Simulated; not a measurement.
## Evanescent states of Mg2Si (Fm-3m, 3 atoms a cell, 21.2 Å³ an atom) along the normal of (001)

These are r2SCAN (plane waves, PAW) values and carry that method's errors.

The gap is the functional's own, uncorrected, and κ follows it; spin-orbit coupling is left out. Mid-gap means the computed energy nearest the middle.

Energies count from the valence-band top; κ is the least over a 8×8 mesh across the current.

| E (eV) | κ (1/Å) | where |
|---|---|---|
| 0.03 | 0.033 | Γ |
| 0.07 | 0.057 | Γ |
| 0.12 | [?] | Γ |
| 0.17 | [?] | Γ |
| 0.23 | [?] | Γ |
| 0.28 | [?] | off Γ |
| 0.33 | [?] | off Γ |
| 0.38 | 0.060 | off Γ |
| 0.42 | 0.033 | off Γ |

Task: What belongs in the gaps?

Result: 
- 0.12, κ (1/Å): 0.073
- 0.17, κ (1/Å): 0.085
- 0.23, κ (1/Å): 0.095
- 0.28, κ (1/Å): 0.091
- 0.33, κ (1/Å): 0.077
